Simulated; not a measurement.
Start of a relaxation of (GaSb)6/(InAs)9 zinc blende (111) superlattice on InP:

```xyz
30
Lattice="4.2144 0.0000 0.0000 -2.1072 3.6497 0.0000 0.0000 0.0000 55.1779" Properties=species:S:1:pos:R:3 pbc="T T T"
Ga     0.0000     0.0000     0.0000
Sb     0.0000     0.0000     2.7721
Ga     0.0000     2.4332     3.6962
Sb     0.0000     2.4332     6.4683
Ga     2.1072     1.2166     7.3924
Sb     2.1072     1.2166    10.1645
Ga     0.0000     0.0000    11.0886
Sb     0.0000     0.0000    13.8607
Ga     0.0000     2.4332    14.7848
Sb     0.0000     2.4332    17.5569
Ga     2.1072     1.2166    18.4810
Sb     2.1072     1.2166    21.2531
In     0.0000     0.0000    22.1735
As     0.0000     0.0000    24.9236
In     0.0000     2.4332    25.8403
As     0.0000     2.4332    28.5903
In     2.1072     1.2166    29.5070
As     2.1072     1.2166    32.2571
In     0.0000     0.0000    33.1737
As     0.0000     0.0000    35.9238
In     0.0000     2.4332    36.8405
As     0.0000     2.4332    39.5906
In     2.1072     1.2166    40.5072
As     2.1072     1.2166    43.2573
In     0.0000     0.0000    44.1740
As     0.0000     0.0000    46.9241
In     0.0000     2.4332    47.8408
As     0.0000     2.4332    50.5908
In     2.1072     1.2166    51.5075
As     2.1072     1.2166    54.2576
```

Level of theory: PBE (plane waves to 420 eV, PAW). No spin–orbit coupling. Its k-point mesh 9×9×1, Fermi–Dirac width 0.01 eV.

Held fixed: cell quantities a, b, angles; free forces relaxed under 0.02 eV/Å.

### Question
What does it relax into, and how much energy is released?

### Answer
The energy falls by 0.642 eV, and the end has space group P3m1, which the start had and the run cannot lower.

```xyz
30
Lattice="4.2144 0.0000 0.0000 -2.1072 3.6497 0.0000 0.0000 0.0000 54.8512" Properties=species:S:1:pos:R:3 pbc="T T T"
Ga     0.0000     0.0000    -0.0574
Sb     0.0000     0.0000     2.6417
Ga     0.0000     2.4332     3.6153
Sb     0.0000     2.4332     6.2966
Ga     2.1072     1.2166     7.2716
Sb     2.1072     1.2166     9.9525
Ga     0.0000     0.0000    10.9282
Sb     0.0000     0.0000    13.6081
Ga     0.0000     2.4332    14.5846
Sb     0.0000     2.4332    17.2640
Ga     2.1072     1.2166    18.2391
Sb     2.1072     1.2166    20.9026
In     0.0000     0.0000    22.1713
As     0.0000     0.0000    24.8111
In     0.0000     2.4332    25.7984
As     0.0000     2.4332    28.4571
In     2.1072     1.2166    29.4428
As     2.1072     1.2166    32.1049
In     0.0000     0.0000    33.0893
As     0.0000     0.0000    35.7521
In     0.0000     2.4332    36.7363
As     0.0000     2.4332    39.4003
In     2.1072     1.2166    40.3846
As     2.1072     1.2166    43.0496
In     0.0000     0.0000    44.0341
As     0.0000     0.0000    46.6994
In     0.0000     2.4332    47.6828
As     0.0000     2.4332    50.3511
In     2.1072     1.2166    51.3354
As     2.1072     1.2166    54.0217
```
